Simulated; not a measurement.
A 54-atom cell of S on the Ta site in bcc Ta, charge 0, off equilibrium (a step of a relaxation). Level of theory: PBE, PAW (plane waves to 420 eV). 4×4×4 shifted k-points, no spin polarisation. The relaxation began from host sites. No random moves were made, so the site's symmetry is held.

```
54
Lattice="9.957 0.000 0.000 0.000 9.957 0.000 0.000 0.000 9.957" Properties=species:S:1:pos:R:3 pbc="T T T"
S      0.000     0.000     0.000
Ta     1.659     1.659     1.659
Ta     0.000     0.000     3.319
Ta     1.659     1.659     4.979
Ta     0.000     0.000     6.638
Ta     1.659     1.659     8.298
Ta     0.000     3.319     0.000
Ta     1.659     4.979     1.659
Ta     0.000     3.319     3.319
Ta     1.659     4.979     4.979
Ta     0.000     3.319     6.638
Ta     1.659     4.979     8.298
Ta     0.000     6.638     0.000
Ta     1.659     8.298     1.659
Ta     0.000     6.638     3.319
Ta     1.659     8.298     4.979
Ta     0.000     6.638     6.638
Ta     1.659     8.298     8.298
Ta     3.319     0.000     0.000
Ta     4.979     1.659     1.659
Ta     3.319     0.000     3.319
Ta     4.979     1.659     4.979
Ta     3.319     0.000     6.638
Ta     4.979     1.659     8.298
Ta     3.319     3.319     0.000
Ta     4.979     4.979     1.659
Ta     3.319     3.319     3.319
Ta     4.979     4.979     4.979
Ta     3.319     3.319     6.638
Ta     4.979     4.979     8.298
Ta     3.319     6.638     0.000
Ta     4.979     8.298     1.659
Ta     3.319     6.638     3.319
Ta     4.979     8.298     4.979
Ta     3.319     6.638     6.638
Ta     4.979     8.298     8.298
Ta     6.638     0.000     0.000
Ta     8.298     1.659     1.659
Ta     6.638     0.000     3.319
Ta     8.298     1.659     4.979
Ta     6.638     0.000     6.638
Ta     8.298     1.659     8.298
Ta     6.638     3.319     0.000
Ta     8.298     4.979     1.659
Ta     6.638     3.319     3.319
Ta     8.298     4.979     4.979
Ta     6.638     3.319     6.638
Ta     8.298     4.979     8.298
Ta     6.638     6.638     0.000
Ta     8.298     8.298     1.659
Ta     6.638     6.638     3.319
Ta     8.298     8.298     4.979
Ta     6.638     6.638     6.638
Ta     8.298     8.298     8.298
```

Q: Which atoms (counted from 1) feel the largest forces, and how much energy is released by the end of this relaxation?

A: 
| atom | Fx | Fy | Fz | size (eV/Å) |
|---|---|---|---|---|
| Ta3 | 0.00 | 0.00 | 0.26 | 0.26 |
| Ta5 | 0.00 | 0.00 | -0.26 | 0.26 |
| Ta7 | 0.00 | 0.26 | 0.00 | 0.26 |
| Ta13 | 0.00 | -0.26 | 0.00 | 0.26 |
| Ta19 | 0.26 | 0.00 | 0.00 | 0.26 |
| Ta37 | -0.26 | 0.00 | 0.00 | 0.26 |
Relaxation lowers the energy by 0.074 eV.
